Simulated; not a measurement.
**KBr, response to strain**

Base system: KBr in the rock salt structure (space group Fm-3m, No. 225; a = 6.705 Å). Axes: x, y, z lie along the cube axes.

Strains are applied to the cell and any free atomic positions relax.

Level of theory: Kohn–Sham DFT with the PBE functional, run with PAW and 420 eV plane waves, no spin-orbit coupling.

Candidates:
(a) uniaxial strain ε_zz = −3.00 %
(b) uniaxial strain ε_zz = +1.50 %
(c) uniaxial strain ε_zz = +3.00 %

Before the change:

```
Quantity    Value
--------  -------
Band gap  4.31 eV
```

Task: Order them by band gap, highest first.

Result: (a) uniaxial strain ε_zz = −3.00 % (4.38 eV), (b) uniaxial strain ε_zz = +1.50 % (4.27 eV), (c) uniaxial strain ε_zz = +3.00 % (4.24 eV)

No phonon test of stability was made.
